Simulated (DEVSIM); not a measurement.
Structure: n-channel Si fully depleted SOI MOSFET with ZrO2, at 300 K.

```
Property                                                      Value
-----------------------  ------------------------------------------
Gate length                                                   30 nm
Source drain length                                           24 nm
Dielectric thickness                                         4.5 nm
Lateral straggle                                             2.1 nm
Underlap                                                       0 nm
Body thickness                                               8.5 nm
Buried oxide                                                  25 nm
Gate work function                                          4.54 eV
Source and drain doping  5.7e19 cm⁻³, Gaussian tails under the gate
Body doping                                               1e17 cm⁻³
Lifetime                                                     9e-8 s
Supply                                                          1 V
Back work function                                          4.92 eV
Back or body bias                                             0.5 V
```

All mobilities are scaled by 0.4; velocity saturation, μ/(1 + (μE/vsat)^b)^(1/b) with b = 2 for electrons and 1 for holes and E the electric field along each mesh edge, is on. Mobility is μmin + (μ − μmin)/(1 + (N/Nref)^α).

Constants are typed, rounded textbook-type inputs, not results; the design itself was drawn at random and stands for no fabricated device. Values at 300 K.

Si: gap (eV) 1.124, affinity (eV) 4.05, permittivity 11.7, Nc (cm⁻³) 2.86e19, Nv (cm⁻³) 3.1e19, μn (cm²/Vs) 1417, μp (cm²/Vs) 470, μn,min 52, μp,min 45, Nref,n 9.7e16, Nref,p 2.2e17, αn 0.68, αp 0.72, vsat,n (cm/s) 1e7, vsat,p (cm/s) 8.4e6. ZrO2: gap (eV) 5.7, affinity (eV) 2.6, permittivity 25. SiO2: gap (eV) 9, affinity (eV) 0.9, permittivity 3.9.

DEVSIM, 2D drift-diffusion, Boltzmann statistics, complete ionisation; no quantum confinement, tunnelling, impact ionisation, self-heating, contact resistance or fringe fields beside the gate. Metal contacts follow the ideal Schottky-Mott rule: no Fermi-level pinning, no interface dipoles.

Transfer curves, |Id| in μA/μm:

```csv
Vg (V),Vd = 0.05 V,Vd = 1 V
-0.3,2.372e-5,0.002442
-0.25,7.216e-5,0.007199
-0.2,0.0002182,0.02097
-0.15,0.0006550,0.06026
-0.1,0.001952,0.1702
-0.05,0.005771,0.4687
0,0.01691,1.241
0.05,0.04902,3.091
0.1,0.1402,7.073
0.15,0.3936,14.63
0.2,1.073,27.20
0.25,2.790,45.70
0.3,6.717,70.74
0.35,14.49,103.0
0.4,27.32,143.4
0.45,44.51,192.9
0.5,63.10,252.1
0.55,79.95,320.4
0.6,93.80,397.2
0.65,104.9,481.4
0.7,113.7,571.9
0.75,121.0,667.7
0.8,127.0,768.0
0.85,132.1,872.0
0.9,136.5,979.0
0.95,140.3,1089
1,143.6,1200
```

Task: Work out the subthreshold swing at low drain bias from the rows at -0.3 and -0.25 V, and compare it with the thermal limit.

Result: log10(7.216e-5/2.372e-5) = 0.483 over 50.0 mV, so S = 103 mV/decade. The limit kT/q ln 10 is 59.5 mV/decade; the ratio is 1.74. This is the steepest step of the table.

Task: Find both thresholds at the constant current 0.1 μA × (1 μm/L) a micrometre, and the DIBL.

Result: The current is 3.33 μA/μm. Interpolating ln Id gives 0.260 V and 0.055 V; their difference over the 0.95 V of drain bias is 220 mV/V.

Task: Give the natural length λ = √(ε_body t_body t_ox / (ε_ox)) and the gate length in units of it.

Result: λ = 4.23 nm and L/λ = 7.1. The formula is that for thin layers, and L is the gate's length, not the shorter one between the doping tails.

Source and drain are degenerate, where Boltzmann statistics are only rough. The electric field that drives the saturation includes the junctions' built-in field, which lowers the mobility there even at small currents: subthreshold currents come out too low, a known weakness of this choice.
